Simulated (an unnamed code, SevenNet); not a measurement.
# Chalcopyrite LiInTe₂, volume per atom

Reference value: 31.88 Å³/atom (measured, temperature not stated, no zero-point or thermal correction, from a published cell, pressure not stated; as tabulated in Ma and Brik (2014), arXiv:1410.7489).

| level (code) | value (Å³/atom) | difference (%) |
|---|---|---|
| SevenNet-0 | 33.90 | +6.3 |
| LDA (unnamed code) | 31.06 | -2.6 |
| BLYP (unnamed code) | 36.24 | +13.7 |
| PBE (unnamed code) | 34.08 | +6.9 |
| PBEsol (unnamed code) | 32.39 | +1.6 |
| revPBE (unnamed code) | 35.42 | +11.1 |
| PBE-D3(BJ) (unnamed code) | 31.98 | +0.3 |
| PBE-D4 (unnamed code) | 32.13 | +0.8 |
| rVV10 (unnamed code) | 33.70 | +5.7 |
| r²SCAN (unnamed code) | 33.38 | +4.7 |
| r²SCAN-D4 (unnamed code) | 32.87 | +3.1 |
| r²SCAN+rVV10 (unnamed code) | 32.66 | +2.4 |

The reference's temperature isn't stated, so close values are not ranked against it. Off by more than 3.8 %, or 5.2 % on the side where a correction would as a rule narrow the miss (bounds picked here): BLYP (+13.7 %), revPBE (+11.1 %), PBE (+6.9 %), SevenNet-0 (+6.3 %), rVV10 (+5.7 %), r²SCAN (+4.7 %).

The measured value isn't corrected to a static lattice, so vibrations enter the comparison. A static lattice is as a rule a little smaller than the measured one.  BLYP, revPBE: the cell is over a tenth larger than the published one, though the relaxed crystal is still chalcopyrite (I-42d). Cutoffs differ between the levels. The unnamed code's density-functional and Hartree–Fock values are scalar-relativistic unless marked +SOC, with PAW data made under PBE.

Machine-learned potentials (SevenNet-0) are trained on DFT data: a solid inside that data is no test of them.

Differences are worked out from the printed values.

The unnamed code is a quantum-chemistry and plane-wave program.
